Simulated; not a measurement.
(GaAs)1/(MgS)13 zinc blende (110) superlattice on Ge (MgS held in this type, which need not be the stable form) (the substrate's cell is 0.3 % off cubic on its mesh, so the two in-plane strains differ)

A (110) superlattice of 1 layers of GaAs and 13 of MgS (both in the zinc blende type), in-plane lattice that of Ge; the cell holds Ga1As1Mg13S13 (MgS held in this type, which need not be the stable form); the substrate's cell, relaxed on its own mesh, departs from cubic by 0.3 %.

These are PBE (plane waves to 420 eV, PAW) values and carry that method's errors. Spin–orbit coupling is left out; PBE gaps are too small against experiment. Its k-point mesh 8×6×1, Fermi–Dirac width 0.01 eV.

* **period**: 28.03 Å
* **in-plane lattice vector**: 4.078 Å
* **strain of bulk GaAs held on this lattice, in plane and along the normal**: +0.37 and +0.09 %, then -0.12 %
* **strain of bulk MgS held on this lattice, in plane and along the normal**: +1.20 and +0.92 %, then -0.86 %
* **PBE gap of the superlattice over the mesh and listed points off it**: 2.10 eV

```xyz
28
Lattice="4.0776 0.0000 0.0000 0.0000 5.7506 0.0000 0.0000 0.0000 28.0276" Properties=species:S:1:pos:R:3 pbc="T T T"
Ga     0.0000    -0.0731     0.0000
As     2.0388     1.2626     0.0000
Mg     2.0388     2.8403     2.0503
S      0.0000     4.2859     1.9800
Mg     0.0000     0.0311     3.9951
S      2.0388     1.4346     4.0757
Mg     2.0388     2.9071     6.0487
S      0.0000     4.3229     6.0036
Mg     0.0000     0.0269     8.0112
S      2.0388     1.4425     8.0352
Mg     2.0388     2.9035    10.0265
S      0.0000     4.3207    10.0137
Mg     0.0000     0.0265    12.0143
S      2.0388     1.4429    12.0195
Mg     2.0388     2.9027    14.0138
S      0.0000     4.3197    14.0138
Mg     0.0000     0.0265    16.0133
S      2.0388     1.4429    16.0081
Mg     2.0388     2.9035    18.0012
S      0.0000     4.3207    18.0139
Mg     0.0000     0.0269    20.0164
S      2.0388     1.4425    19.9924
Mg     2.0388     2.9071    21.9789
S      0.0000     4.3229    22.0240
Mg     0.0000     0.0311    24.0325
S      2.0388     1.4346    23.9519
Mg     2.0388     2.8403    25.9773
S      0.0000     4.2859    26.0476
```
